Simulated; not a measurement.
BP (F-43m), PBEsol, rigid bands run with an electronic-structure code: band gap 1.11 eV, N_c = 4.14e19 cm⁻³ and N_v = 3.70e19 cm⁻³ at 300 K, conductivity masses of 0.329 mₑ (electrons) and 0.386 mₑ (holes). Take k_BT = 0.02585 eV.

Problem. What built-in voltage has an abrupt junction with N_A = 1e17 and N_D = 1e18 cm⁻³, all dopants ionised?

Solution. V_bi = E_g/e − (k_BT/e) ln(N_c N_v/(N_A N_D)) = 1.11 − 0.02585 × 9.64 = 0.86 V. It follows the computed gap one for one.

Problem. Find the intrinsic carrier density and the intrinsic Fermi level.

Solution. n_i = √(N_c N_v) exp(−E_g/2k_BT) = 3.91e19 × exp(−21.47) = 1.9e10 cm⁻³. The level lies (k_BT/2) ln(N_v/N_c) = -1 meV from mid-gap (positive towards the conduction band). Each 0.1 eV added to the gap lowers n_i by a factor of 6.9.

Problem. A film of it is 3 nm thick. Estimate the confinement energies in an infinite well.

Solution. ħ²π²/(2m t²) = 0.376 eV·nm²/(m/mₑ × t²) gives 127 meV for electrons and 108 meV for holes, so the gap would widen to about 1.35 eV. Finite barriers and nonparabolic bands lower this, and with several valleys or bands the heaviest mass along the normal sets the lowest level, not this average.

Rigid, parabolic bands with the computed gap; masses take one relaxation time for all states. Spin-orbit coupling is left out; where it splits the top of the valence band, N_v and the p-type Seebeck coefficient come out somewhat high without it.
